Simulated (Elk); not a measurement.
Elk on DyCo₅ (P6/mmm, 6 atoms in the cell)

The first run did not converge. Several remedies were tried. Method: DFT, PBEsol, all-electron FP-LAPW, Elk's shipped species files, default APW+lo basis.

This input was run:

```
tasks
  0

xctype
  22

spinpol
  .true.

reducebf
  0.5

rmtscf
  0.9

stype
  0

swidth
  0.00183747

maxscl
  100

scale
  9.297018114

avec
    1.0000000000   -0.0000000054    0.0000000000
   -0.4999999953    0.8660254065    0.0000000000
    0.0000000000    0.0000000000    0.8025496939

atoms
  2
  'Dy.in'
  1
  0.0000000000  0.0000000000  0.0000000000    0.0 0.0 -2.5
  'Co.in'
  5
  0.0000000000  0.5000000000  0.5000000000    0.0 0.0 -1.5
  0.5000000000  0.0000000000  0.5000000000    0.0 0.0 -1.5
  0.5000000000  0.5000000000  0.5000000000    0.0 0.0 -1.5
  0.3333333333  0.6666666667  0.0000000000    0.0 0.0 -1.5
  0.6666666667  0.3333333333  0.0000000000    0.0 0.0 -1.5

ngridk
  5 5 6
```

Output, abridged:

```
│ Self-consistent loop started │
│ Loop number : 1 │
 total energy                :     -18751.4110728
 total moment                :    2.550915190
│ Loop number : 2 │
 total energy                :     -18825.8266086
 total moment                :    6.195451530
RMS change in Kohn-Sham potential (target) :    3.642025293     (  0.1000000000E-05)
Absolute change in total energy (target)   :    74.41553587     (  0.1000000000E-03)
│ Loop number : 3 │
 total energy                :     -18760.2379426
 total moment                :    2.387053710
RMS change in Kohn-Sham potential (target) :    4.357356552     (  0.1000000000E-05)
Absolute change in total energy (target)   :    46.98478209     (  0.1000000000E-03)
│ Loop number : 4 │
   [... lines left out ...]
Absolute change in total energy (target)   :   0.1883091980E-02 (  0.1000000000E-03)
│ Loop number : 98 │
 total energy                :     -19125.8312001
 total moment                :    12.00715623
RMS change in Kohn-Sham potential (target) :   0.3189577593E-04 (  0.1000000000E-05)
Absolute change in total energy (target)   :   0.1649257716E-02 (  0.1000000000E-03)
│ Loop number : 99 │
 total energy                :     -19125.8329039
 total moment                :    12.00715650
RMS change in Kohn-Sham potential (target) :   0.1673291079E-04 (  0.1000000000E-05)
Absolute change in total energy (target)   :   0.2116084725E-02 (  0.1000000000E-03)
│ Loop number : 100 │
Reached self-consistent loops maximum

Energies :
 Fermi                       :     0.313165019292
 xc effective B-field        :    -0.555036743066
 external B-field            :      0.00000000000
 total energy                :     -19125.8290376
 (external B-field energy excluded from total)

Density of states at Fermi energy :    573.4587631
 (states/Hartree/unit cell)

Estimated indirect band gap :   0.1253815559E-03
   [... lines left out ...]
Estimated direct band gap   :   0.5821812518E-03
   [... lines left out ...]
   atom    2                 :    25.64782228     (  0.1636039153E-02)
   atom    3                 :    25.64782228     (  0.1636039153E-02)
   atom    4                 :    25.65476112     (  0.1642054553E-02)
   atom    5                 :    25.65476112     (  0.1642054553E-02)
 total in muffin-tins        :    191.9227037
 total calculated charge     :    200.9889058
 total charge                :    201.0000000
 error                       :   0.1109421925E-01

Moments :
 interstitial                :  -0.1905133096
 muffin-tins
  species :    1 (Dy)
   atom    1                 :    4.627746416
  species :    2 (Co)
   atom    1                 :    1.512943880
   atom    2                 :    1.512943880
   atom    3                 :    1.512943880
   atom    4                 :    1.515545654
   atom    5                 :    1.515545654
 total in muffin-tins        :    12.19766937
 total moment                :    12.00715606

│ Self-consistent loop stopped │
```

Question: Which changes of the SCF settings fix it?

Answer: Several could match; the one computed here: Two changes work: rmtscf: 0.9 → default with rmtall: default → 1.8 bohr; or autolinengy: default → true with dlefe: default → -0.05 Ha. The run with broydpm: default → 0.2 0.15 also met the thresholds, but it is no cure: it ended about 60 eV/atom higher with almost no spin moment on Dy, a spurious solution.

```csv
change,ending,iterations,energy (eV/atom),net moment (μB/atom)
mixtype: default → 0,not converged,100,–,–
rmtscf: 0.9 → default; rmtall: default → 1.8 bohr,converged,60,-86739.5231,2.00
broydpm: default → 0.2 0.15,converged,35,-86679.9682,1.39
autolinengy: default → true; dlefe: default → -0.05 Ha,converged,52,-86740.0994,2.00
```

The energy gap to the broydpm run is far too large for a mere change of magnetic order. The rmtall run has other muffin-tin radii and so another basis, which shifts its total energy too. Dy and Co spins were started parallel, whereas real DyCo₅ is a ferrimagnet with antiparallel spins, so the two useful runs, which stayed parallel, don't show the ground state.

The starting cell comes from a database of computed structures (which also holds hypothetical and non-ambient phases and stackings), without a prior relaxation at this level. Spin-orbit coupling is off.
